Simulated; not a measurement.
The parent structure is ZnS in the zinc blende structure (space group F-43m, No. 216; a = 5.4434 Å). Axes: x, y, z lie along the cube axes.

(Cell as relaxed with PBE.)

Levels (PAW): PBE (420 eV, no spin-orbit coupling); r2SCAN (500 eV, no spin-orbit coupling).

Each level relaxes its own structure.

```
base                      PBE    r2SCAN
-------------------  --------  --------
volume per atom      20.16 Å³  19.56 Å³
lattice parameter a  544.3 pm  538.9 pm
band gap              2.02 eV   2.70 eV
```

One thing is altered: a free-standing slab of 1 layer (2 atoms, 2 a layer) is cut normal to [110], with 15 Å of vacuum and the in-plane cell held at bulk.

```json
[
 {"quantity": "shift of the gap caused by the change", "PBE": "+0.34 eV", "r2SCAN": "___"},
 {"quantity": "smallest direct gap", "PBE": "2.46 eV", "r2SCAN": "___"},
 {"quantity": "shortest interatomic distance", "PBE": "212.2 pm", "r2SCAN": "___"},
 {"quantity": "band gap", "PBE": "2.35 eV", "r2SCAN": "___"},
 {"quantity": "gap character", "PBE": "indirect, U → Γ", "r2SCAN": "___"}
]
```

**Question.** Given the PBE results, estimate those of r2SCAN.

**Answer.** 
- shift of the gap caused by the change, r2SCAN: +0.15 eV
- smallest direct gap, r2SCAN: 2.88 eV
- shortest interatomic distance, r2SCAN: 210.0 pm
- band gap, r2SCAN: 2.86 eV
- gap character, r2SCAN: indirect, U → Γ

PBE's shift of the gap caused by the change lies 0.183 eV above r2SCAN's; PBE's smallest direct gap lies 0.414 eV below r2SCAN's; PBE's shortest interatomic distance lies 2.2 pm above r2SCAN's (1.0 %); PBE's band gap lies 0.505 eV below r2SCAN's; the two agree on the gap character. Neither level is exact; r2SCAN is the comparison here, not a measurement.

Whether these cells are dynamically stable was not tested. k-point labels follow each cell's own Brillouin zone.
